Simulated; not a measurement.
Cost and result by functional for the adsorption energy of O on the 1x1 (10-10) surface of wurtzite AlN (cut with top plane Al + N), one in a 2x1 cell, started at the site 'top N', in the program (plane waves, PAW). Single points on the PBE structure, on one kind of machine; costs are rough ratios of the slab run's core time (references not counted) to the cheapest single point. r2SCAN's cost holds its higher cutoff (500 against 420 eV). Differences are taken against r2SCAN for comparison alone: no measured value is at hand, so the table doesn't rank accuracy. The points keep PBE's geometry, so the relaxation of a polaron and the settling of charge on one site are left out.

Model: 33-atom slab, 8.9 Å thick at the start under the adsorbate (thin: gaps and levels are the slab's own), 3x4x1 mesh, Fermi-Dirac 0.01 eV, dipole correction, 16 atoms held, the rest relaxed; start symmetry kept, larger cells not searched; spin-polarised, no spin-orbit, no U, no dispersion correction. The starting moment vanished. At the end it is bonded to Al + N. In PBE it is, or lies within 0.03 eV of, the lowest of the starts that converged. These notes are the PBE run's. r2SCAN: The program's check for a lower electronic state was not made. Adsorption energies are against ½ O2(g). A negative adsorption energy means that the adsorbate is more stable on the surface than in its reference.

```
functional                     relative cost  adsorption energy (eV)  less r2SCAN (eV)
-----------------------------  -------------  ----------------------  ----------------
RPBE                                       1                   -0.75              0.22
r2SCAN                                     2                   -0.97              0.00
PBE (the relaxed run's value)              –                   -0.92              0.05
```

The values span 0.22 eV, while the single points' costs differ by a factor of roughly 2. Differences are of unrounded values.

The program is a first-principles code.
